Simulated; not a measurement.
**Carrier properties of GaP (R3m)**

Given:

```
CELL_PARAMETERS angstrom
     -0.01870     2.70502     2.70502
      2.70502    -0.01870     2.70502
      2.70502     2.70502    -0.01870
ATOMIC_POSITIONS crystal
  Ga 0.99949 0.99949 0.99949
  P  0.25051 0.25051 0.25051
```

Calculation: PBE with spin-orbit coupling, rigid bands (plane waves, PAW). Condition of this run: uniaxial stress along [111] of 1.4 GPa (compression positive) (the target of the relaxation). How the cell was made: cell and atoms relaxed with PBEsol, then loaded as said.

band gap: 1.50 eV
electron conductivity mass (300 K, dilute): 0.34 mₑ
hole conductivity mass (300 K, dilute): 0.40 mₑ
effective density of states N_c (300 K): 4.2e19 cm⁻³
effective density of states N_v (300 K): 1.1e19 cm⁻³
density-of-states mass, electrons: 1.42 mₑ
density-of-states mass, holes: 0.58 mₑ
Seebeck coefficient, n-type 1e19 cm⁻³, 300 K: -344 μV/K
Seebeck coefficient, p-type 1e19 cm⁻³, 300 K: 286 μV/K
best p-type power factor at 300 K for τ = 10 fs (best axis; densities from 1e16 to 1e21 cm⁻³ tried, whether or not they can be reached): 14.5 μW/(cm·K²) at 3e20 cm⁻³

Rigid bands; masses and Seebeck coefficients take one relaxation time τ for all states and one kind of carrier; polarons and phonon drag are left out. Geometry: cell and atoms relaxed with PBEsol.
